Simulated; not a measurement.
Take HgF₂ in the CdI2 type structure (space group P-3m1, No. 164) as the base.

```
CELL_PARAMETERS angstrom
      3.68419     0.00000     0.00000
     -1.84209     3.19060     0.00000
      0.00000     0.00000     4.05706
ATOMIC_POSITIONS crystal
  Hg 0.00000 0.00000 0.00000
  F  0.33333 0.66667 0.24317
  F  0.66667 0.33333 0.75683
```

All numbers come from PBE-D3(BJ), without spin-orbit coupling.

Before the change:

The band gap comes out as 1.04 eV.

Now apply this change: the layers are restacked (one layer a cell, next layer up shifted by (a₁+a₂)/3, where a₁, a₂ are the first two vectors of the starting cell below, so that F sits directly above F across the gap between layers; start R-3m) and relaxed.

Starting cell:

```
CELL_PARAMETERS angstrom
     -3.68419     0.00000     0.00000
     -1.84209    -3.19060     0.00000
     -1.84209    -1.06353     4.05706
ATOMIC_POSITIONS crystal
  F  0.33333 0.33333 0.00000
  Hg 0.91894 0.91894 0.24317
  F  0.50455 0.50455 0.48635
```

Question: What happens to the band gap, gap between layers, energy relative to the base and gap character?

Answer: The band gap increases by 0.43 eV (1.04 eV → 1.48 eV); the gap between layers is 2.97 Å; the energy goes up by 28 meV/atom; the gap character (in this cell's own zone, which can be folded) is direct at Γ.

With Hg present, leaving out spin-orbit coupling can shift gaps and masses markedly. No symmetry-breaking start was tried, so stability is untested. The base is a generated model structure; HgF2 need not exist in this form. Labels are those of the standard path for the cell's own space group.
